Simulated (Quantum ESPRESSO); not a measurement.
Quantum ESPRESSO is run on Be (P6_3/mmc, 4 atoms in the cell), and the run fails. The aim is a self-consistent single point with DFT, LDA (PZ), plane waves, GBRV 1.5 ultrasoft (LDA) pseudopotentials.

This input was run:

```fortran
&CONTROL
 calculation = 'scf',
 outdir = './work',
 pseudo_dir = './',
 verbosity = 'high',
 tprnfor = .true.,
 tstress = .true.,
/
&SYSTEM
 ibrav = 4,
 celldm(1) = 4.2219288699,
 celldm(3) = 3.217506293102,
 nat = 4,
 ntyp = 1,
 ecutwfc = 40,
 ecutrho = 200,
 occupations = 'smearing',
 smearing = 'mp',
 degauss = 0.0099958,
 input_dft = 'XC-000I-000I-101L-130L-000I-000I',
/
&ELECTRONS
 conv_thr = 1.0d-9,
/
ATOMIC_SPECIES
Be     9.0122  be_lda_v1.4.uspp.F.UPF
ATOMIC_POSITIONS {crystal}
Be    0.0000000000    0.0000000000    0.0000000000
Be    0.0000000000    0.0000000000    0.5000000000
Be    0.3333333333    0.6666666667    0.2500000000
Be    0.6666666667    0.3333333333    0.7500000000
K_POINTS {automatic}
17 17 5  1 1 1
```

Output (repeated stretches shortened):

```
 %%%%%%%%%%%%%%%%%%%%%%%%%%%%%%%%%%%%%%%%%%%%%%%%%%%%%%%%%%%%%%%%%%%%%%%%%%%%%%
     Error in routine matching_shortIDs (1):
     libxc needed for this functional, but it is not linked
 %%%%%%%%%%%%%%%%%%%%%%%%%%%%%%%%%%%%%%%%%%%%%%%%%%%%%%%%%%%%%%%%%%%%%%%%%%%%%%

     stopping ...
```

Q: Read the log: what does the program object to, and what is the fix?

A: The fault is a functional that needs a library missing from this build. The string in `input_dft` asks for Libxc's versions of PBE exchange (101L) and correlation (130L), and this build has no Libxc. PBE itself is also built in, but the aim here is LDA, which the pseudopotential file sets when the line is left out. To fix it, use a built-in functional, or a build with Libxc. The program stopped before any SCF iteration.

An input that runs soundly differs in these lines (not the only fix; some lines may just follow from the change or write a value another way):
```diff
- input_dft = 'XC-000I-000I-101L-130L-000I-000I',
```

With that input, the run converged in 5 iterations: free energy E − TS -1523.3927 eV; Fermi level (on the code's own zero) 8.83 eV; pressure -4.31 GPa (DFT, LDA (PZ), plane waves, GBRV 1.5 ultrasoft (LDA) pseudopotentials).

On the sound input: the starting cell was generated: these elements placed on a structure prototype, without a prior relaxation; it need not be a known phase or ordering of this composition. Its lattice was rescaled by a random factor within 2.5 % of one. With a pressure of about -4 GPa the cell is away from its equilibrium volume at this level.
